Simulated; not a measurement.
Time series of an NVE run of SiC (zinc blende; 3C polytype), cell Si32C32, begun in the crystal structure [in the run: it stayed crystalline; density 3.20 g/cm³]. Computed with r2SCAN (plane waves, PAW). Free energies are counted from the first row's. On the run's last frame a denser k-mesh moved the forces by 0.029 eV/Å rms, the static pressure by -0.18 GPa and the free energy by -61 meV/atom, which is about how far such values are converged.

| t (fs) | F − F0 (eV) | E_kin (eV) | P (GPa) | gap at the supercell's Γ (eV) |
|---|---|---|---|---|
| 0.0 | 0.000 | 2.631 | -0.15 | 1.45 |
| 30.0 | 0.198 | 2.434 | -0.20 | 1.50 |
| 60.0 | 0.215 | 2.417 | -0.04 | 1.51 |
| 90.0 | 0.153 | 2.479 | -0.14 | 1.55 |
| 120.0 | 0.108 | 2.523 | -0.20 | 1.47 |
| 150.0 | 0.505 | 2.128 | -0.17 | 1.46 |
| 180.0 | 0.201 | 2.430 | -0.18 | 1.43 |
| 210.0 | 0.478 | 2.155 | -0.19 | 1.45 |
| 240.0 | 0.198 | 2.434 | -0.11 | 1.54 |
| 270.0 | 0.233 | 2.399 | -0.14 | 1.48 |
| 300.0 | 0.052 | 2.579 | -0.26 | 1.46 |
| 330.0 | 0.244 | 2.388 | -0.14 | 1.49 |
| 360.0 | 0.116 | 2.515 | -0.27 | 1.45 |
| 390.0 | 0.158 | 2.474 | -0.25 | 1.49 |
| 420.0 | 0.334 | 2.298 | -0.26 | 1.47 |
| 450.0 | 0.418 | 2.215 | 0.01 | 1.56 |
| 480.0 | 0.126 | 2.504 | -0.19 | 1.45 |
| 510.0 | 0.373 | 2.259 | -0.15 | 1.46 |
| 540.0 | 0.322 | 2.310 | -0.06 | 1.46 |
| 570.0 | 0.001 | 2.631 | -0.21 | 1.50 |
| 600.0 | 0.184 | 2.448 | -0.19 | 1.52 |
| 630.0 | 0.280 | 2.352 | -0.17 | 1.48 |
| 660.0 | 0.168 | 2.462 | -0.17 | 1.52 |
| 690.0 | 0.331 | 2.301 | -0.16 | 1.45 |
| 720.0 | 0.462 | 2.170 | -0.13 | 1.45 |
| 750.0 | 0.027 | 2.603 | -0.27 | 1.50 |
| 780.0 | 0.446 | 2.186 | -0.22 | 1.52 |
| 810.0 | 0.139 | 2.492 | -0.13 | 1.52 |
| 840.0 | 0.007 | 2.623 | -0.26 | 1.45 |
| 870.0 | 0.257 | 2.375 | -0.22 | 1.46 |
| 900.0 | 0.381 | 2.251 | -0.15 | 1.46 |
| 930.0 | 0.153 | 2.478 | -0.12 | 1.47 |
| 960.0 | 0.133 | 2.498 | -0.30 | 1.51 |
| 990.0 | 0.594 | 2.039 | -0.19 | 1.45 |
| 1020.0 | 0.207 | 2.424 | -0.11 | 1.51 |
| 1050.0 | 0.075 | 2.555 | -0.24 | 1.44 |
| 1080.0 | 0.509 | 2.124 | -0.09 | 1.47 |
| 1110.0 | 0.028 | 2.602 | -0.32 | 1.47 |
| 1140.0 | 0.173 | 2.457 | -0.28 | 1.52 |
| 1170.0 | 0.321 | 2.311 | -0.14 | 1.55 |
| 1200.0 | 0.212 | 2.418 | -0.21 | 1.46 |
| 1230.0 | 0.226 | 2.404 | -0.20 | 1.47 |
| 1260.0 | 0.487 | 2.145 | -0.25 | 1.44 |
| 1290.0 | 0.125 | 2.505 | -0.05 | 1.49 |
| 1320.0 | 0.242 | 2.388 | -0.28 | 1.49 |
| 1350.0 | 0.279 | 2.352 | -0.24 | 1.47 |
| 1380.0 | 0.314 | 2.317 | -0.25 | 1.49 |

**Question.** Estimate the mean temperature and pressure of the run and judge its energy conservation.

**Answer.** With 3N − 3 = 189 degrees of freedom, T = 2⟨E_kin⟩/((3N − 3)k_B) = 293 K over all steps; mean pressure -0.18 GPa; F + E_kin drifts by -0.02 meV/atom per ps, negligible against the kinetic energy of 37 meV/atom. The gap at the supercell's Γ point averages 1.48 eV.
